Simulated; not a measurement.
Here is the system:

Host crystal: cubic SrTiO3, with a band gap (PBE, scalar-relativistic without spin-orbit coupling).

End structure of OH on the 1x1 (100) surface of cubic SrTiO3 (a phase of room or higher temperature, not the 0 K ground state) (cut with top plane 2 O + Ti), one in a 2x2 cell, started at the site 'hollow O-O-Ti':

```yaml
crystal:
  lattice:
    - [7.87359, 0.00000, 0.00000]
    - [0.00000, 7.87359, 0.00000]
    - [0.00000, 0.00000, 27.00000]
  atoms:
    - { symbol: O, position: [0.00000, 0.25000, 0.35501] }
    - { symbol: O, position: [0.00000, 0.75000, 0.35501] }
    - { symbol: O, position: [0.50000, 0.25000, 0.35501] }
    - { symbol: O, position: [0.50000, 0.75000, 0.35501] }
    - { symbol: O, position: [0.25000, 0.00000, 0.35501] }
    - { symbol: O, position: [0.25000, 0.50000, 0.35501] }
    - { symbol: O, position: [0.75000, 0.00000, 0.35501] }
    - { symbol: O, position: [0.75000, 0.50000, 0.35501] }
    - { symbol: Ti, position: [0.25000, 0.25000, 0.35833] }
    - { symbol: Ti, position: [0.25000, 0.75000, 0.35833] }
    - { symbol: Ti, position: [0.75000, 0.25000, 0.35833] }
    - { symbol: Ti, position: [0.75000, 0.75000, 0.35833] }
    - { symbol: O, position: [0.25000, 0.25000, 0.42677] }
    - { symbol: O, position: [0.25000, 0.75000, 0.42677] }
    - { symbol: O, position: [0.75000, 0.25000, 0.42677] }
    - { symbol: O, position: [0.75000, 0.75000, 0.42677] }
    - { symbol: Sr, position: [0.00000, 0.00000, 0.42244] }
    - { symbol: Sr, position: [0.00000, 0.50000, 0.42244] }
    - { symbol: Sr, position: [0.50000, 0.00000, 0.42244] }
    - { symbol: Sr, position: [0.50000, 0.50000, 0.42244] }
    - { symbol: O, position: [0.99329, 0.28259, 0.49967] }
    - { symbol: O, position: [0.99364, 0.72391, 0.50094] }
    - { symbol: O, position: [0.49767, 0.22510, 0.50013] }
    - { symbol: O, position: [0.49534, 0.78399, 0.49980] }
    - { symbol: O, position: [0.21673, 0.00128, 0.49942] }
    - { symbol: O, position: [0.27438, 0.50671, 0.50039] }
    - { symbol: O, position: [0.77548, 0.00478, 0.50033] }
    - { symbol: O, position: [0.71594, 0.50572, 0.50011] }
    - { symbol: Ti, position: [0.25816, 0.23992, 0.50401] }
    - { symbol: Ti, position: [0.26390, 0.74503, 0.50078] }
    - { symbol: Ti, position: [0.75989, 0.23940, 0.50074] }
    - { symbol: Ti, position: [0.75976, 0.73686, 0.50124] }
    - { symbol: O, position: [0.24702, 0.24808, 0.57192] }
    - { symbol: O, position: [0.25032, 0.75252, 0.57392] }
    - { symbol: O, position: [0.74776, 0.25177, 0.57370] }
    - { symbol: O, position: [0.74404, 0.75214, 0.57396] }
    - { symbol: Sr, position: [0.01242, 0.00234, 0.57764] }
    - { symbol: Sr, position: [0.01449, 0.49074, 0.57733] }
    - { symbol: Sr, position: [0.50064, 0.00471, 0.57820] }
    - { symbol: Sr, position: [0.49858, 0.48936, 0.57780] }
    - { symbol: O, position: [0.99263, 0.24957, 0.64522] }
    - { symbol: O, position: [0.99423, 0.75055, 0.64616] }
    - { symbol: O, position: [0.49702, 0.25094, 0.64565] }
    - { symbol: O, position: [0.49554, 0.74878, 0.64766] }
    - { symbol: O, position: [0.24857, 0.99383, 0.64671] }
    - { symbol: O, position: [0.24626, 0.49944, 0.64581] }
    - { symbol: O, position: [0.74504, 0.00278, 0.64683] }
    - { symbol: O, position: [0.74687, 0.50321, 0.64662] }
    - { symbol: Ti, position: [0.26171, 0.26162, 0.65839] }
    - { symbol: Ti, position: [0.25980, 0.75740, 0.64272] }
    - { symbol: Ti, position: [0.75960, 0.24236, 0.64241] }
    - { symbol: Ti, position: [0.75846, 0.74170, 0.64187] }
    - { symbol: O, position: [0.25260, 0.25192, 0.72567] }
    - { symbol: H, position: [0.30411, 0.16325, 0.74551] }
```

Model: 54-atom slab, 7.8 Å thick at the start under the adsorbate (thin: gaps and levels are the slab's own), 3x3x1 mesh, Fermi-Dirac 0.01 eV, dipole correction, single point with the program; no symmetry held, on the structure that PBE left; spin-polarised, ending with about 0.6 μB a cell, a value that depends on the mesh; orders that need a larger cell were not tried, no spin-orbit, no U, no dispersion correction. The slab shows no gap over 0.04 eV on its mesh. The program's check for a lower electronic state was not made. At the end it is bonded to Ti. The octahedra of the middle TiO2 layer have turned about the surface normal, in alternate senses, a distortion to which cubic SrTiO3 is itself unstable at 0 K. In PBE it is, or lies within 0.03 eV of, the lowest of the starts that converged; the order may differ at this level.

Question: Give the change of the step from the bottom to the top vacuum level, against the clean slab at the level r2SCAN, at the PBE geometry and the start's symmetry.

Answer: 0.48 eV

Question: Give the work function of the top face at the level r2SCAN, at the PBE geometry and the start's symmetry.

Answer: 6.31 eV
